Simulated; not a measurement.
Data:

```
CELL_PARAMETERS angstrom
      3.12356     0.00000     0.00000
      1.56178     2.70508     0.00000
      0.00000     0.00000    18.14426
ATOMIC_POSITIONS crystal
  S  0.33333 0.33333 0.41333
  W  0.66667 0.66667 0.50000
  S  0.33333 0.33333 0.58667
```

No spin polarisation.

A single point on WS2 with a change (1 layer), its geometry relaxed with PBEsol-D3(BJ).

Method: r2SCAN (PAW, no spin-orbit coupling). Γ-centred 12×12×1 mesh, Fermi–Dirac width 0.05 eV. The cell is a slab with vacuum along z.

Q: What is the computed band gap?

A: 2.17 eV.

Q: Predict the gap character.

A: Indirect, K → K–Γ (50 % along).

Q: What is the computed width of the top valence band?

A: 1.33 eV.

Q: What smallest direct gap does the calculation give?

A: 2.18 eV.

Single points use the geometry relaxed with PBEsol-D3(BJ). The indirect and direct gaps differ by only about 0.01 eV, so the indirect character is not a firm result: it can change with the in-plane lattice constant or with spin-orbit coupling, which is left out here. Experiments find monolayer WS2 to have a direct gap at K. No phonon test of stability was made. The cell was made from WS$_{2}$ in the 2H-MoS2 type structure (space group P6_3/mmc, No. 194; layered, stacked along the Cartesian z axis) by this change: a free-standing slab of 1 layer (3 atoms, 3 a layer) is cut normal to the stacking axis, with 15 Å of vacuum and the in-plane cell relaxed.
